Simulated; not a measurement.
**SnTaO₃ (model structure, started from the PbTiO3 type with Sn on the Pb site and Ta on the Ti site, P4mm, No. 99, 5 atoms in the cell): properties by level of theory**

```tsv
level (code)	lattice constant a (Å)	c axis length (Å)	bulk modulus (GPa)	cohesive energy (eV/atom)
LDA	4.013	___	175	7.26
PBEsol	4.042	___	___	___
r²SCAN	4.094	4.003	171	___
```

Fill in the missing entries.


- LDA, c axis length (Å): 3.986
- PBEsol, c axis length (Å): 4.016
- PBEsol, bulk modulus (GPa): 163
- PBEsol, cohesive energy (eV/atom): 6.56
- r²SCAN, cohesive energy (eV/atom): 6.02

Caveats: the bulk modulus is −V dP/dV from two relaxed cells at ±2 % in volume (LDA, PBEsol, r²SCAN). The program's density-functional and Hartree–Fock values are scalar-relativistic unless marked +SOC, with PAW data made under PBE.

Free atoms are spin-polarised, in the lowest state found; at levels without +SOC their spin–orbit coupling is left out.

The computed numbers hold no vibrational or temperature effects.

A model structure was made by putting elements into a prototype or built by hand; it is no filed structure, need not be a known phase, and can be a saddle point held by its symmetry.
